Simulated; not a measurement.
**Variants of one calculation on a (100) slab of Ti (cut from a parent of space group no. 194; 8 atoms in the cell)**

```
Ti
1.0
    2.94637     0.00000     0.00000
    0.00000     9.47995     0.00000
    0.00000     0.00000    14.23960
Ti
8
Direct
  0.75000   0.00000   0.41068
  0.75000   0.50000   0.41068
  0.25000   0.25000   0.47022
  0.25000   0.75000   0.35113
  0.25000   0.00000   0.58931
  0.25000   0.50000   0.58931
  0.75000   0.25000   0.64887
  0.75000   0.75000   0.52977
```

Base run A: PBE, self-consistent single point.

Its settings: kpoints.mp_grid.grid = 7 3 1; hamiltonian.xc = pbe; hamiltonian.pseudopotentials = {kind: paw} (the program's default PAW files); scf.occupations.method = methfessel_paxton; scf.occupations.width = 0.05 eV.

The starting cell was generated: these elements placed on a structure prototype, without a prior relaxation; here it is double-hcp titanium (ABAC stacking), not the hcp ground state. The slab is cut from that crystal, and its faces are unrelaxed. Its lattice was rescaled in the plane by a random factor within 2.5 % of one. Spin polarisation is off.

ΔF is the free energy per atom less that of run A. 

These are the values that this program gave, and no reference: magnetic slabs can end in a higher state.

Run A gave: largest force (eV/Å) 0.947; k-points 8.

Runs:
- B: scf.occupations.width: 0.05 eV → 0.3 eV
- C: kpoints.mp_grid.grid: 7 3 1 → 8 3 1
- D: crystal.symmetry.detect: default → false
- E: parallel starting moments (0.25 0.25 0.25 0.25 0.25 0.25 0.25 0.25 μB); magnetization.spin_polarized: default → true
- F: scf.convergence.dr2_threshold: default (1e-07 eV) → 1e-10 eV
- G: vacuum of 18 angstrom (first run: 10 Å); efield.axis: default → 3; efield.dipole_correction: default → true
- H: scf.occupations.width: 0.05 eV → 0.03 eV
- I: scf.mixing.preconditioner: default (the program chose LDOS) → kerker; scf.mixing.q_tf: default → 0.5
- J: scf.mixing.algorithm: default (the program chose MSR1) → broyden

Problem. What does run E change against A?

Solution. The free energy drops by 8.7 meV/atom, the largest force goes from 0.947 to 0.801 eV/Å and a net moment of 0.39 μB/atom forms. These values hold for the coarse 7 3 1 mesh and this very thin, unrelaxed slab.

Problem. What does run C change against A?

Solution. The free energy goes down by 4.6 meV/atom and the largest force goes from 0.947 to 0.826 eV/Å. So the 7 3 1 mesh is not converged, and the size of run E's magnetic effect would need checking on denser meshes.

| run | ΔF (meV/atom) | largest force (eV/Å) | k-points |
|---|---|---|---|
| A | 0.00 | 0.947 | 8 |
| B | -1.42 | 0.905 | 8 |
| C | -4.6 | 0.826 | 10 |
| D | 0.00 | 0.947 | 11 |
| E | -8.7 | 0.801 | 8 |
| F | 0.00 | 0.947 | 8 |
| G | 0.08 | 0.948 | 8 |
| H | 0.06 | 0.946 | 8 |
| I | 0.00 | 0.947 | 8 |
| J | 0.00 | 0.947 | 8 |

Keys are those of the program.
